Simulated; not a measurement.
zinc blende BP, (001) cell, strained to SiC (held in plane at the lattice of SiC): strain -3.70 and -3.70 % in plane, +1.61 % along the normal after relaxing.

```xyz
4
Lattice="3.0971 0.0000 0.0000 0.0000 3.0971 0.0000 0.0000 0.0000 4.6216" Properties=species:S:1:pos:R:3 pbc="T T T"
B      0.0000     0.0000     0.0000
P      1.5485     0.0000     1.1554
B      1.5485     1.5485     2.3108
P      0.0000     1.5485     3.4662
```

Values marked by level come from PBE (plane waves to 420 eV, PAW); r2SCAN (plane waves to 500 eV, PAW); PBE with spin-orbit coupling (plane waves to 420 eV, PAW); HSE06 (plane waves to 420 eV, PAW). Geometries and values that name no level are of the first. Values not marked SOC have no spin–orbit coupling; PBE gaps are too small against experiment. Its k-point mesh 10×10×7, Fermi–Dirac width 0.01 eV. HSE06 ran on meshes of its own (6×6×4); its edges and gaps are taken over the mesh and over extra points off it, mostly where PBE has its edges.

All levels ran on one geometry.

| level | mesh | gap (eV) | valence edge over the mean potential (eV) | conduction edge (eV) |
|---|---|---|---|---|
| PBE | 10×10×7 | 0.75 | 8.21 | 8.96 |
| r2SCAN | 10×10×7 | 0.91 | 8.20 | 9.11 |
| HSE06 | 6×6×4 | (withheld) | (withheld) | (withheld) |
| PBE+SOC | 10×10×7 | 0.74 | 8.23 | 8.96 |

**Question.** Complete the blanks.

**Answer.** 
- HSE06, gap (eV): 1.46
- HSE06, valence edge over the mean potential (eV): 7.80
- HSE06, conduction edge (eV): 9.26
